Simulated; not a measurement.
We look at the energy of one form of Si over another. The value is E(A) − E(B), in meV per atom.

A: Si (Cmcm), 12 atoms in the cell; this is the open-framework allotrope Si24, which has been made by taking the sodium out of Na4Si24, k-point mesh 10×10×4 on the run's own vectors.
```
CELL_PARAMETERS angstrom
     -3.85173     0.00000     0.00000
      1.92587    -5.37557     0.00000
      0.00000     0.00000    12.74999
ATOMIC_POSITIONS crystal
  Si 0.75714 0.51429 0.94532
  Si 0.24286 0.48571 0.05468
  Si 0.24286 0.48571 0.44532
  Si 0.75714 0.51429 0.55468
  Si 0.42875 0.85751 0.15725
  Si 0.57125 0.14249 0.84275
  Si 0.57125 0.14249 0.65725
  Si 0.42875 0.85751 0.34275
  Si 0.97142 0.94284 0.90952
  Si 0.02858 0.05716 0.09048
  Si 0.02858 0.05716 0.40952
  Si 0.97142 0.94284 0.59048
```

B: Si (diamond, Fd-3m), 2 atoms in the cell, k-point mesh 10×10×10 on the run's own vectors.
```yaml
crystal:
  lattice:
    - [0.00000, 2.73485, 2.73485]
    - [2.73485, 0.00000, 2.73485]
    - [2.73485, 2.73485, 0.00000]
  atoms:
    - { symbol: Si, position: [0.75000, 0.75000, 0.75000] }
    - { symbol: Si, position: [0.50000, 0.50000, 0.50000] }
```

Computed with an electronic-structure code (plane waves, PAW), its PAW set soft_1, cutoff 420 eV, 500 eV for r2SCAN. The structures are at rest with PBE; other levels are single points on them. HSE06 runs on coarser k-point meshes, mended by the PBE difference between the two meshes. Neutral cells; Fermi-Dirac smearing of at most 0.05 eV in the solids, energies taken to zero width. The lattices are those relaxed with PBE, so at other levels the solids can be strained, which adds to the spread. A dispersion term (D3(BJ), or D4 for r2SCAN) was computed beside these levels and is taken off wherever the name lacks it. Space groups of crystals are read within 0.01 Å. No zero-point or thermal terms. The structures are the rest points that the relaxations reached, not proven lowest. No phonons were computed.

Problem. Give the value at the level r2SCAN.

Solution. 110 meV/atom for A less B, so Si (diamond, Fd-3m) (B) lies lower.

Problem. What do the other levels give, and how wide is the spread?

Solution. 
| Method | value (meV/atom) | less r2SCAN |
|---|---|---|
| HSE06 | 100 | -10 |

The levels shown span 10 meV/atom, from HSE06 (100) to r2SCAN (110).

The program is a first-principles code.
